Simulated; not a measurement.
SrTiO₃ under load (space group I4/mcm), PBEsol, rigid bands. Condition of this run: biaxial strain xx = yy = +1.5 %, z clamped, applied after the relaxation with the atoms' fractional positions held, so that no polar distortion could form. Band gap 1.85 eV, N_c = 6.81e19 cm⁻³ and N_v = 3.25e20 cm⁻³ at 300 K, conductivity masses along z (a = (-2.78, 2.78, 3.90) Å; b = (2.78, -2.78, 3.90) Å; c = (2.78, 2.78, -3.90) Å) of 0.724 mₑ (electrons) and 1.20 mₑ (holes). Take k_BT = 0.02585 eV.

Question: A film of it is 2 nm thick, with its normal along the direction named. Estimate the confinement energies in an infinite well.

Answer: ħ²π²/(2m t²) = 0.376 eV·nm²/(m/mₑ × t²) gives 130 meV for electrons and 78.3 meV for holes, so the gap would widen to about 2.06 eV. Finite barriers and nonparabolic bands lower this, and with several valleys or bands the heaviest mass along the normal sets the lowest level, not this average.

Question: What thermal injection velocity √(2k_BT/πm) limits a ballistic channel along the direction named?

Answer: 6.32e6 cm/s for electrons and 4.91e6 cm/s for holes, a ratio of √(m_h/m_e) = 1.29, for dilute carriers.

Question: Find the intrinsic carrier density and the intrinsic Fermi level.

Answer: n_i = √(N_c N_v) exp(−E_g/2k_BT) = 1.49e20 × exp(−35.78) = 4.3e4 cm⁻³. The level lies (k_BT/2) ln(N_v/N_c) = 20 meV from mid-gap (positive towards the conduction band). Each 0.1 eV added to the gap lowers n_i by a factor of 6.9.

Rigid bands with the computed gap, which PBEsol puts well below the measured one, so the real n_i is far lower; masses take one relaxation time for all states. Spin-orbit coupling is left out; where it splits the top of the valence band, N_v and the p-type Seebeck coefficient come out somewhat high without it.
